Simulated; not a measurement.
Start of a relaxation of Zn(O,S) alloy cell Zn8O7S (wurtzite start), prepared with a machine-learned potential:

```xyz
32
Lattice="6.7234 0.0026 -0.0008 -3.3594 5.8187 0.0000 -0.0013 -0.0008 10.8665" Properties=species:S:1:pos:R:3 pbc="T T T"
Zn    -0.0064     1.9359    -0.0434
Zn     0.0237     1.9533     5.5087
Zn    -1.6861     4.8453    -0.0434
Zn    -1.6560     4.8626     5.5087
Zn     3.3699     1.9456    -0.3143
Zn     3.3363     1.9262     5.4591
Zn     1.6902     4.8550    -0.3143
Zn     1.6566     4.8356     5.4591
Zn     1.5155     0.8750     2.8070
Zn     1.6691     0.9636     8.1272
Zn    -0.1642     3.7843     2.8070
Zn    -0.0106     3.8730     8.1272
Zn     5.2189     1.0736     2.9600
Zn     5.0517     0.9770     8.0427
Zn     3.5392     3.9829     2.9600
Zn     3.3719     3.8864     8.0427
O      0.0104     1.9456     2.0282
O      0.0163     1.9490     7.4957
O     -1.6694     4.8549     2.0282
O     -1.6635     4.8583     7.4957
S      3.3467     1.9322     2.0051
O      3.3455     1.9315     7.4793
S      1.6670     4.8416     2.0051
O      1.6658     4.8409     7.4793
O      1.6541     0.9550     4.8448
O      1.6418     0.9479    10.1344
O     -0.0256     3.8644     4.8448
O     -0.0379     3.8573    10.1344
O      5.0611     0.9825     4.9616
O      5.0850     0.9963    10.0395
O      3.3814     3.8918     4.9616
O      3.4053     3.9056    10.0395
```

Computed with PBE (plane waves to 420 eV, PAW). Scalar-relativistic, without spin–orbit coupling. Its k-point mesh 4×4×2, Fermi–Dirac width 0.01 eV.

Held fixed: nothing of the cell; free forces relaxed under 0.03 eV/Å.

What does it relax into, and how much energy is released?

The energy falls by 0.063 eV, and the end has space group Pm, which the start had and the run cannot lower.

```xyz
32
Lattice="6.6940 -0.0072 -0.0010 -3.3533 5.8080 0.0000 -0.0017 -0.0010 10.8449" Properties=species:S:1:pos:R:3 pbc="T T T"
Zn    -0.0149     1.9274    -0.0084
Zn     0.0254     1.9507     5.4935
Zn    -1.6915     4.8314    -0.0084
Zn    -1.6512     4.8547     5.4935
Zn     3.3610     1.9405    -0.3168
Zn     3.3117     1.9120     5.4503
Zn     1.6844     4.8445    -0.3168
Zn     1.6351     4.8160     5.4503
Zn     1.5401     0.8892     2.7861
Zn     1.6466     0.9507     8.1287
Zn    -0.1366     3.7932     2.7861
Zn    -0.0300     3.8547     8.1287
Zn     5.1719     1.0500     2.9470
Zn     5.0278     0.9668     8.0150
Zn     3.4953     3.9540     2.9470
Zn     3.3512     3.8708     8.0150
O      0.0027     1.9375     2.0565
O      0.0146     1.9444     7.4797
O     -1.6740     4.8415     2.0565
O     -1.6620     4.8484     7.4797
S      3.3573     1.9383     1.9810
O      3.3182     1.9158     7.4686
S      1.6807     4.8423     1.9810
O      1.6416     4.8198     7.4686
O      1.6402     0.9470     4.8141
O      1.6357     0.9444    10.1377
O     -0.0364     3.8510     4.8141
O     -0.0409     3.8484    10.1377
O      5.0348     0.9708     4.9239
O      5.0536     0.9817    10.0152
O      3.3582     3.8748     4.9239
O      3.3770     3.8857    10.0152
```
